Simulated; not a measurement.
System: interstitial O in spinel ZnGa2O4 (charge state -2). These are PBE, PAW (plane waves to 420 eV) values and carry that method's errors.

56-site cell at the relaxed PBE lattice, the Γ point alone, smearing 0.01 eV, spin-restricted, no finite-size correction. Energies are static. The charge state is imposed; whether it is stable for some Fermi level was not computed. Sites that were not tried may lie lower.

Barriers: single points on a 2×2×2 k-point mesh shifted by half a step at the bands' geometries.

The step: several atoms move together, O the farthest (a rearrangement that moves the defect's centre by under 1 Å). Atoms about the jump, Cartesian Å from the middle of the jump, before and after:

| atom | x0 | y0 | z0 | x1 | y1 | z1 |
|---|---|---|---|---|---|---|
| O1 | 0.31 | -0.23 | -0.23 | -0.31 | 0.23 | 0.23 |
| Ga2 | 0.04 | -1.17 | 1.36 | -0.04 | -1.36 | 1.17 |
| Zn3 | 0.98 | 1.71 | 0.22 | 0.97 | 1.78 | 0.32 |
| Zn4 | -0.97 | -0.32 | -1.78 | -0.98 | -0.22 | -1.71 |
| O5 | 0.31 | -1.87 | -1.86 | 0.22 | -1.67 | -1.00 |
| O6 | -0.22 | 1.00 | 1.67 | -0.31 | 1.86 | 1.87 |
| Ga7 | 1.92 | -1.17 | -0.92 | 2.12 | -1.35 | -0.88 |
| Ga8 | -2.12 | 0.88 | 1.35 | -1.92 | 0.92 | 1.17 |
| O9 | 2.37 | 0.86 | -1.01 | 2.22 | 0.68 | -0.94 |
| O10 | -2.22 | 0.94 | -0.68 | -2.37 | 1.01 | -0.86 |
| O11 | 2.05 | -1.39 | 1.22 | 2.01 | -1.39 | 1.15 |
| O12 | -2.01 | -1.15 | 1.39 | -2.05 | -1.22 | 1.39 |

Predict the transition state.


```tsv
atom	x	y	z
O1	0.01	-0.06	0.07
Ga2	0.00	-1.35	1.35
Zn3	0.95	1.73	0.25
Zn4	-0.94	-0.24	-1.72
O5	0.37	-1.73	-1.61
O6	-0.36	1.62	1.73
Ga7	2.05	-1.23	-0.87
Ga8	-2.05	0.88	1.24
O9	2.29	0.76	-0.98
O10	-2.28	0.99	-0.75
O11	2.05	-1.41	1.16
O12	-2.04	-1.15	1.42
```
It lies 0.21 eV above the start and 0.21 eV above the end. The saddle point's order was not checked, and it lies on a symmetry element of the cell, where a band can be held.
